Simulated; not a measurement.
Consider the following.

End structure of the (111) surface of tetragonal CuAl2 in its 1x1 cell (cut with top plane 2 Al, bottom plane Al + 2 Cu), outermost plane spacing 0.59 Å in the ideal cut:

```yaml
crystal:
  lattice:
    - [7.77660, 0.00000, 0.00000]
    - [3.06532, 7.14698, 0.00000]
    - [0.00000, 0.00000, 27.00000]
  atoms:
    - { symbol: Al, position: [0.71464, 0.21464, 0.31312] }
    - { symbol: Cu, position: [0.05524, 0.07457, 0.31379] }
    - { symbol: Cu, position: [0.57457, 0.55524, 0.31379] }
    - { symbol: Al, position: [0.93412, 0.43412, 0.32415] }
    - { symbol: Al, position: [0.97655, 0.80866, 0.33917] }
    - { symbol: Al, position: [0.30866, 0.47655, 0.33917] }
    - { symbol: Al, position: [0.34926, 0.84926, 0.35668] }
    - { symbol: Cu, position: [0.71259, 0.71359, 0.36878] }
    - { symbol: Cu, position: [0.21359, 0.21259, 0.36878] }
    - { symbol: Al, position: [0.56420, 0.06420, 0.37811] }
    - { symbol: Al, position: [0.62567, 0.44561, 0.40266] }
    - { symbol: Al, position: [0.94561, 0.12567, 0.40266] }
    - { symbol: Al, position: [0.99505, 0.49505, 0.42430] }
    - { symbol: Cu, position: [0.35426, 0.35276, 0.42933] }
    - { symbol: Cu, position: [0.85276, 0.85426, 0.42933] }
    - { symbol: Al, position: [0.21750, 0.71750, 0.43573] }
    - { symbol: Al, position: [0.26641, 0.08159, 0.45863] }
    - { symbol: Al, position: [0.58159, 0.76641, 0.45863] }
    - { symbol: Al, position: [0.63421, 0.13421, 0.48096] }
    - { symbol: Cu, position: [0.99669, 0.99138, 0.48939] }
    - { symbol: Cu, position: [0.49138, 0.49669, 0.48939] }
    - { symbol: Al, position: [0.85244, 0.35244, 0.49744] }
    - { symbol: Al, position: [0.90498, 0.72235, 0.51736] }
    - { symbol: Al, position: [0.22235, 0.40498, 0.51736] }
    - { symbol: Al, position: [0.26823, 0.76823, 0.54346] }
    - { symbol: Cu, position: [0.62957, 0.63757, 0.54928] }
    - { symbol: Cu, position: [0.13757, 0.12957, 0.54928] }
    - { symbol: Al, position: [0.49311, 0.99311, 0.55477] }
    - { symbol: Al, position: [0.54789, 0.36731, 0.57749] }
    - { symbol: Al, position: [0.86731, 0.04789, 0.57749] }
    - { symbol: Al, position: [0.92881, 0.42881, 0.59489] }
    - { symbol: Cu, position: [0.28439, 0.27791, 0.60488] }
    - { symbol: Cu, position: [0.77791, 0.78439, 0.60488] }
    - { symbol: Al, position: [0.14465, 0.64465, 0.62697] }
    - { symbol: Al, position: [0.18247, 0.00666, 0.64154] }
    - { symbol: Al, position: [0.50666, 0.68247, 0.64154] }
    - { symbol: Al, position: [0.54986, 0.04986, 0.65822] }
    - { symbol: Cu, position: [0.90329, 0.93704, 0.66811] }
    - { symbol: Cu, position: [0.43704, 0.40329, 0.66811] }
    - { symbol: Al, position: [0.78650, 0.28650, 0.66857] }
    - { symbol: Al, position: [0.83516, 0.64535, 0.69088] }
    - { symbol: Al, position: [0.14535, 0.33516, 0.69088] }
```

Set-up: 42 atoms, Al28Cu14, 10.7 Å thick at the start; mesh 6x6x1; 0.1 eV smearing; dipole correction on; all atoms relaxed; symmetry of the start imposed; no spin, no spin-orbit, no U.

Problem. Give the work function of the top face at the level PBE.

Solution. 4.25 eV
